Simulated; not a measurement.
Structure of amorphous As₁₂Se₄₈ (periodic cell): The frame is taken from the quench, at a set temperature of 450 K (mean kinetic temperature of the ramp that ends there 512 K), run with the CHGNet potential and a short-range wall. The volume is set by the preparation, not predicted. It is a model cell: composition and starting density were chosen by hand, and all elements were melted together. Levels lie close to the Fermi energy in this frame, and no moments were tried. The stretch lasted under a few ps.

```
CELL_PARAMETERS angstrom
     12.07512     0.00000     0.00000
      0.00000    12.07512     0.00000
      0.00000     0.00000    12.07512
ATOMIC_POSITIONS crystal
  As 0.22126 0.87852 0.62354
  As 0.36601 0.40215 0.60655
  As 0.66474 0.15397 0.39805
  As 0.12576 0.82037 0.31434
  As 0.48663 0.86090 0.78740
  As 0.77551 0.32136 0.02680
  As 0.10104 0.45649 0.84277
  As 0.22239 0.38618 0.29051
  As 0.60307 0.51845 0.44590
  As 0.04694 0.58055 0.49009
  As 0.98389 0.07172 0.98798
  As 0.47058 0.74423 0.32172
  Se 0.86272 0.06823 0.39334
  Se 0.18734 0.11117 0.97393
  Se 0.55959 0.95427 0.95387
  Se 0.94311 0.51893 0.30825
  Se 0.77556 0.57052 0.51002
  Se 0.72315 0.35522 0.32321
  Se 0.70824 0.45910 0.15374
  Se 0.10144 0.02091 0.23492
  Se 0.99582 0.50047 0.02970
  Se 0.57303 0.40503 0.61359
  Se 0.86228 0.68729 0.25693
  Se 0.10242 0.99886 0.52173
  Se 0.42283 0.22884 0.52965
  Se 0.37550 0.80826 0.15540
  Se 0.58528 0.00260 0.52185
  Se 0.08346 0.63882 0.93542
  Se 0.80114 0.96285 0.73636
  Se 0.36693 0.45608 0.99559
  Se 0.47098 0.64084 0.14202
  Se 0.63355 0.64112 0.95393
  Se 0.40566 0.40403 0.22326
  Se 0.09894 0.72115 0.68244
  Se 0.40146 0.96407 0.46646
  Se 0.96146 0.19608 0.83334
  Se 0.47790 0.65038 0.81913
  Se 0.83640 0.19792 0.53207
  Se 0.69735 0.79424 0.59289
  Se 0.58117 0.28484 0.94488
  Se 0.30481 0.22011 0.17954
  Se 0.80032 0.15334 0.14113
  Se 0.96239 0.92040 0.83696
  Se 0.62620 0.89821 0.29276
  Se 0.99671 0.19518 0.20912
  Se 0.05134 0.40047 0.56357
  Se 0.16482 0.19442 0.79419
  Se 0.23067 0.26289 0.46018
  Se 0.98081 0.80095 0.15542
  Se 0.93714 0.48891 0.72037
  Se 0.30419 0.90810 0.81719
  Se 0.69834 0.08149 0.85207
  Se 0.34911 0.35007 0.84727
  Se 0.36325 0.55169 0.46206
  Se 0.98312 0.84465 0.47482
  Se 0.77423 0.70855 0.73998
  Se 0.48215 0.02880 0.27574
  Se 0.17509 0.61197 0.32840
  Se 0.67265 0.52146 0.80741
  Se 0.55537 0.15377 0.08936
```

Level of theory: PBE, scalar-relativistic without spin-orbit coupling, PAW (unnamed code default set, large-core Se) (plane waves to 420 eV). Sampling: one k-point at (1/4, 1/4, 1/4); Fermi-Dirac width 0.05 eV; no spin polarisation. One k-point is coarse where levels lie close to the Fermi energy, as here: forces can move by some tenths of an eV/Å on a denser mesh.

Q: What static pressure (without the ions' kinetic part) does the frame have on this sampling and cutoff?

A: 1.26 GPa

Q: Predict the force on each atom.

A: 
```json
[
 {"atom": "As1", "Fx": "0.73", "Fy": "-1.63", "Fz": "0.75"},
 {"atom": "As2", "Fx": "0.30", "Fy": "0.41", "Fz": "-0.19"},
 {"atom": "As3", "Fx": "0.63", "Fy": "-0.24", "Fz": "0.23"},
 {"atom": "As4", "Fx": "-1.24", "Fy": "-0.02", "Fz": "-0.13"},
 {"atom": "As5", "Fx": "0.71", "Fy": "-0.36", "Fz": "-0.41"},
 {"atom": "As6", "Fx": "0.21", "Fy": "-0.25", "Fz": "-0.94"},
 {"atom": "As7", "Fx": "-1.02", "Fy": "0.68", "Fz": "0.87"},
 {"atom": "As8", "Fx": "-0.08", "Fy": "-1.40", "Fz": "-0.01"},
 {"atom": "As9", "Fx": "-0.03", "Fy": "-1.10", "Fz": "-0.07"},
 {"atom": "As10", "Fx": "-0.48", "Fy": "1.02", "Fz": "-0.05"},
 {"atom": "As11", "Fx": "0.39", "Fy": "-0.28", "Fz": "-0.20"},
 {"atom": "As12", "Fx": "0.28", "Fy": "0.67", "Fz": "-0.42"},
 {"atom": "Se13", "Fx": "-0.76", "Fy": "-0.22", "Fz": "0.12"},
 {"atom": "Se14", "Fx": "-0.11", "Fy": "-0.24", "Fz": "-0.02"},
 {"atom": "Se15", "Fx": "0.17", "Fy": "0.03", "Fz": "-0.31"},
 {"atom": "Se16", "Fx": "0.24", "Fy": "-0.36", "Fz": "-0.01"},
 {"atom": "Se17", "Fx": "0.40", "Fy": "0.89", "Fz": "-0.05"},
 {"atom": "Se18", "Fx": "-0.06", "Fy": "0.65", "Fz": "0.14"},
 {"atom": "Se19", "Fx": "-0.37", "Fy": "0.07", "Fz": "0.31"},
 {"atom": "Se20", "Fx": "0.33", "Fy": "1.12", "Fz": "-0.72"},
 {"atom": "Se21", "Fx": "-0.16", "Fy": "-1.16", "Fz": "-0.20"},
 {"atom": "Se22", "Fx": "0.52", "Fy": "0.25", "Fz": "-0.13"},
 {"atom": "Se23", "Fx": "-0.51", "Fy": "0.30", "Fz": "0.32"},
 {"atom": "Se24", "Fx": "-0.74", "Fy": "0.16", "Fz": "-0.04"},
 {"atom": "Se25", "Fx": "-0.56", "Fy": "0.10", "Fz": "-0.46"},
 {"atom": "Se26", "Fx": "-0.68", "Fy": "0.46", "Fz": "0.29"},
 {"atom": "Se27", "Fx": "-0.16", "Fy": "-0.07", "Fz": "1.79"},
 {"atom": "Se28", "Fx": "0.92", "Fy": "0.80", "Fz": "-0.75"},
 {"atom": "Se29", "Fx": "0.22", "Fy": "0.55", "Fz": "0.13"},
 {"atom": "Se30", "Fx": "-0.20", "Fy": "0.86", "Fz": "0.80"},
 {"atom": "Se31", "Fx": "0.54", "Fy": "-0.47", "Fz": "0.11"},
 {"atom": "Se32", "Fx": "-0.86", "Fy": "0.22", "Fz": "0.13"},
 {"atom": "Se33", "Fx": "0.00", "Fy": "-0.73", "Fz": "-0.32"},
 {"atom": "Se34", "Fx": "0.66", "Fy": "0.54", "Fz": "-0.29"},
 {"atom": "Se35", "Fx": "0.07", "Fy": "0.06", "Fz": "0.30"},
 {"atom": "Se36", "Fx": "-0.06", "Fy": "0.64", "Fz": "-0.41"},
 {"atom": "Se37", "Fx": "0.21", "Fy": "1.05", "Fz": "0.98"},
 {"atom": "Se38", "Fx": "-0.81", "Fy": "0.12", "Fz": "-0.06"},
 {"atom": "Se39", "Fx": "-0.34", "Fy": "-0.51", "Fz": "-1.27"},
 {"atom": "Se40", "Fx": "0.57", "Fy": "0.40", "Fz": "0.17"},
 {"atom": "Se41", "Fx": "0.33", "Fy": "0.67", "Fz": "0.42"},
 {"atom": "Se42", "Fx": "-0.53", "Fy": "0.50", "Fz": "0.02"},
 {"atom": "Se43", "Fx": "0.43", "Fy": "-0.56", "Fz": "0.42"},
 {"atom": "Se44", "Fx": "-0.30", "Fy": "-0.96", "Fz": "-0.60"},
 {"atom": "Se45", "Fx": "0.07", "Fy": "-0.04", "Fz": "-0.26"},
 {"atom": "Se46", "Fx": "0.05", "Fy": "-0.30", "Fz": "0.78"},
 {"atom": "Se47", "Fx": "-0.69", "Fy": "-0.07", "Fz": "0.34"},
 {"atom": "Se48", "Fx": "-0.31", "Fy": "-0.31", "Fz": "-0.21"},
 {"atom": "Se49", "Fx": "0.73", "Fy": "-0.05", "Fz": "0.42"},
 {"atom": "Se50", "Fx": "0.40", "Fy": "-0.39", "Fz": "-0.33"},
 {"atom": "Se51", "Fx": "-1.18", "Fy": "0.35", "Fz": "0.07"},
 {"atom": "Se52", "Fx": "-0.39", "Fy": "-0.41", "Fz": "0.06"},
 {"atom": "Se53", "Fx": "0.34", "Fy": "-0.77", "Fz": "-0.73"},
 {"atom": "Se54", "Fx": "-0.09", "Fy": "0.10", "Fz": "0.19"},
 {"atom": "Se55", "Fx": "0.59", "Fy": "0.28", "Fz": "-0.68"},
 {"atom": "Se56", "Fx": "0.07", "Fy": "-0.59", "Fz": "0.84"},
 {"atom": "Se57", "Fx": "0.18", "Fy": "0.34", "Fz": "-0.69"},
 {"atom": "Se58", "Fx": "0.38", "Fy": "0.26", "Fz": "0.23"},
 {"atom": "Se59", "Fx": "1.22", "Fy": "-0.61", "Fz": "-0.58"},
 {"atom": "Se60", "Fx": "-0.13", "Fy": "-0.43", "Fz": "0.33"}
]
```
(forces in eV/Å)
